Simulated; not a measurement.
## Band gap of GeS (model structure, started from the litharge type, P4/nmm, No. 129, 4 atoms in the cell) at several levels of theory

No measured value is used here.

```csv
level (code),value (eV)
LDA,0.27 (indirect)
PBE+SOC,0.33 (indirect)
PBEsol+SOC,0.26 (indirect)
HSE06,0.64 (indirect)
```

Computed values are for a static lattice. Spin–orbit coupling is included only where a level's name says +SOC; with heavier elements it mostly lowers gaps and can invert bands.  All gaps are read on the k mesh of the run alone and can be too large: 12 × 12 × 14 for LDA, PBE+SOC and PBEsol+SOC, and a coarser 6 × 6 × 6 for HSE06, whose gap is therefore less certain. Values are at the PBE-D3(BJ) cell. Cutoffs and k meshes differ between the levels. The program's density-functional and Hartree–Fock values are scalar-relativistic unless marked +SOC, with PAW data made under PBE.

A model structure was made by putting elements into a prototype or built by hand; it is no filed structure, need not be a known phase, and can be a saddle point held by its symmetry.

The program is a code for electronic structure.
